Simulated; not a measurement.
The starting structures come from a database of crystals and need not be the phases stable at ambient conditions.

 Where the default PAW files enter, the runs use the earlier of the program's two default sets.

Here is the system:

```
CELL_PARAMETERS angstrom
      3.88114     0.00000     0.00000
     -1.94057     5.13852     0.00000
      0.00000     0.00000    10.30945
ATOMIC_POSITIONS crystal
  Ta 0.19701 0.39402 0.75000
  Ta 0.80299 0.60598 0.25000
  Ta 0.86673 0.73346 0.93994
  Ta 0.13327 0.26654 0.06006
  Ta 0.13327 0.26654 0.43994
  Ta 0.86673 0.73346 0.56006
  N  0.04711 0.09422 0.88116
  N  0.95289 0.90578 0.11884
  N  0.95289 0.90578 0.38116
  N  0.04711 0.09422 0.61884
  N  0.69191 0.38382 0.07409
  N  0.30809 0.61618 0.92591
  N  0.30809 0.61618 0.57409
  N  0.69191 0.38382 0.42591
  N  0.23678 0.47356 0.25000
  N  0.76322 0.52644 0.75000
```

Space group of this cell: Cmcm. The cell is taken as given; by r2SCAN its mean pressure is -1.5 GPa.

Calculation: r2SCAN (plane waves, PAW).

The current runs along the normal of the first two printed vectors; no spin-orbit coupling. Scaled by the factor s: the length along the current (ions clamped). Meshes 8×8×4 and 8×6 across the current in all rows.

| s | mean pressure (GPa) | slowest mid-gap decay constant κ (1/Å) |
|---|---|---|
| 0.97 | 7.5 | ? |
| 1.00 | -1.5 | 0.206 |
| 1.03 | -8.7 | 0.215 |

Problem. Take the slope of the slowest mid-gap decay constant κ against ln s from the two given rows, extrapolate to s = 0.97, and say what the run there gives.

Solution. Slope = (0.215 − 0.206) / ln 1.03 = 0.304 1/Å. The line gives 0.206 + (0.304) × ln 0.97 = 0.197 1/Å. The run gives 0.196 1/Å, which agrees with the line within the rounding of the table's values.
